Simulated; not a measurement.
A 65-atom cell of H interstitial in rock-salt PbS, charge +1, off equilibrium (a step of a relaxation). All values below come from PBE, PAW (plane waves to 420 eV). 2×2×2 shifted k-points, no spin polarisation. The relaxation began from host sites, with small random moves. Other starts of this defect can end lower.

```
65
Lattice="12.017 0.000 0.000 0.000 12.017 0.000 0.000 0.000 12.017" Properties=species:S:1:pos:R:3 pbc="T T T"
Pb    -0.016     0.012    -0.018
Pb    -0.032     3.060     2.940
Pb     3.080    -0.052     2.941
Pb     2.997     3.019    -0.003
S      0.056     0.015     3.032
S     -0.013     3.002    -0.023
S      3.002    -0.004    -0.002
S      2.977     2.965     3.020
Pb    -0.040    -0.066     6.054
Pb    -0.012     3.014     9.028
Pb     2.996    -0.003     8.988
Pb     3.056     3.041     6.041
S     -0.010     0.013     9.078
S      0.024     2.986     5.982
S      2.976     0.034     5.980
S      2.994     3.015     9.039
Pb    -0.004     6.019    -0.013
Pb    -0.007     9.002     3.019
Pb     3.006     5.991     3.007
Pb     3.003     8.987    -0.014
S     -0.013     6.033     3.009
S      0.002     9.019     0.009
S      2.987     6.006    -0.002
S      3.000     9.004     2.999
Pb    -0.016     6.025     6.019
Pb    -0.005     9.022     9.012
Pb     3.003     6.016     9.027
Pb     2.989     9.012     6.020
S     -0.004     6.027     9.019
S     -0.003     8.978     6.016
S      2.991     6.061     6.009
S      2.993     9.019     9.013
Pb     6.031     0.004    -0.009
Pb     6.013     3.014     3.022
Pb     9.027    -0.001     3.005
Pb     8.999     3.016    -0.010
S      6.047     0.000     3.002
S      5.990     3.000     0.015
S      9.019     0.006     0.011
S      8.973     3.003     3.012
Pb     6.012     0.009     6.015
Pb     6.010     3.013     9.025
Pb     8.998     0.001     9.023
Pb     8.984     3.021     6.024
S      6.002     0.007     9.011
S      6.042     3.011     6.018
S      8.960     0.012     6.011
S      9.002     3.007     9.019
Pb     6.000     6.010     0.003
Pb     6.023     9.003     2.998
Pb     8.984     6.022     3.009
Pb     9.003     9.017     0.002
S      5.995     6.001     3.019
S      6.006     9.016     0.004
S      9.006     6.014     0.006
S      9.016     9.018     3.010
Pb     6.007     6.009     6.016
Pb     6.008     9.017     9.008
Pb     9.001     6.016     9.015
Pb     9.008     9.010     6.010
S      6.003     6.013     9.020
S      6.003     9.024     6.008
S      9.005     6.020     6.011
S      9.008     9.015     9.017
H      1.512     1.404     4.519
```

Q: Which atoms (counted from 1) feel the largest forces, and how much energy is released by the end of this relaxation?

A: 
```
atom     Fx     Fy     Fz  size (eV/Å)
----  -----  -----  -----  -----------
S5     0.14   0.23   0.29         0.40
S15   -0.25   0.22  -0.16         0.37
S14    0.15  -0.17  -0.11         0.25
S8    -0.14  -0.05   0.17         0.22
Pb11   0.02   0.03   0.17         0.17
```
Relaxation lowers the energy by 1.47 eV.
